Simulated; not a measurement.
# Habitual settings against a tight run: PdF4 (Fdd2, 10 atoms in the cell)

Self-consistent single point.

```
CELL_PARAMETERS angstrom
      0.00000     4.60857     2.80141
      4.50017     0.00000     2.80141
      4.50017     4.60857     0.00000
ATOMIC_POSITIONS crystal
  Pd 0.26030 0.26030 0.73970
  Pd 0.51030 0.51030 0.98970
  F  0.71401 0.75137 0.97117
  F  0.75137 0.71401 0.56345
  F  0.68655 0.27883 0.49863
  F  0.27883 0.68655 0.53599
  F  0.79313 0.20419 0.01913
  F  0.20419 0.79313 0.98355
  F  0.26645 0.23087 0.04581
  F  0.23087 0.26645 0.45687
```

Method: PBEsol, default PAW files made with PBE (plane waves).

Base settings: basis.ecutwfc = 30.9 Ry; kpoints.mp_grid.grid = 4 4 4; hamiltonian.xc = pbesol; hamiltonian.pseudopotentials = {kind: paw} (the program's default PAW files); scf.occupations.method = gaussian; scf.occupations.width = 0.0007 Ry.

Tight run (finer mesh or higher cutoff; not a proven limit): basis.ecutwfc: 30.9 Ry → 43.4 Ry; kpoints.mp_grid.grid: 4 4 4 → 6 6 6; scf.convergence.dr2_threshold: default (1e-07 eV) → 1e-09 eV. It gave top of the valence band (on the code's own zero) 4.92 eV; gap on the k-point mesh 1.02 eV; pressure 9.44 GPa; largest force (vector length) 0.896 eV/Å.

Quick runs, as changes from the base:
- A: the base itself
- B: scf.occupations.method: gaussian → methfessel_paxton; scf.occupations.width: 0.0007 Ry → 0.01 Ry
- C: basis.ecutwfc: 30.9 Ry → 18.4 Ry; kpoints.mp_grid.grid: 4 4 4 → 1 1 1; scf.occupations.width: 0.0007 Ry → 0.0147 Ry

The count of work is k-points × plane waves × bands × iterations; it is no time. 

Pressures in the table are the program's without its Pulay estimate, at a fixed set of plane waves; the tight run's value above holds the estimate.

The starting cell comes from a database of computed structures (which also holds hypothetical and non-ambient phases and stackings), without a prior relaxation at this level. Its lattice was rescaled by a random factor within 2.5 % of one. In the base run, with a pressure of about 9 GPa the cell is away from its equilibrium volume at this level.

```
run  energy less tight (meV/atom)  pressure less tight (GPa)  largest miss in a force vector (eV/Å)  count of work / tight
---  ----------------------------  -------------------------  -------------------------------------  ---------------------
A                             6.1                      -0.85                                  0.004                   0.21
B                             6.1                      -0.85                                  0.004                   0.21
C                          2888.4                    -188.02                                  1.044                 0.0059
```

Among the runs at the tight run's level, the energy misses run from 6.1 to 2888.4 meV/atom.

Left out of this page: 2 runs of the series unsound by tests on forces, stress, charge or solver warnings; 1 run of the series with a known weakness of the program.

Keys are those of the program.
